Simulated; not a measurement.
Relaxed 72-atom cells of Zn(O,S) in the wurtzite type, of low symmetry and near-random order, with the end members in the same type and cell. The wurtzite type need not be the stable form of ZnS, so that mixing against the stable forms can cost more. Left out are ordered and sheared cells and those that changed their type; one cell stands for each fraction.

These are PBE (plane waves to 420 eV, PAW) values and carry that method's errors. Scalar-relativistic, without spin–orbit coupling; PBE gaps are too small against experiment.

| cell | fraction of S | volume (Å³/atom) |
|---|---|---|
| ZnO | 0 | 12.33 |
| Zn12O11S | 0.08330 | 12.86 |
| Zn18O13S5 | 0.2778 | 14.20 |
| Zn36O17S19 | 0.5278 | 16.12 |
| Zn36O7S29 | 0.8056 | withheld |
| ZnS | 1 | 20.18 |

Fit y = y0 + (y1 − y0) x − b x (1 − x), with y0 and y1 the end rows to the rows shown by least squares, with x the second column and y the third, and predict the withheld row.

The fit gives b = 1.48, with a root-mean-square miss of 0.011 on the rows shown. At x = 0.8056 it predicts 18.42; the run gives 18.43, a miss of -0.01.
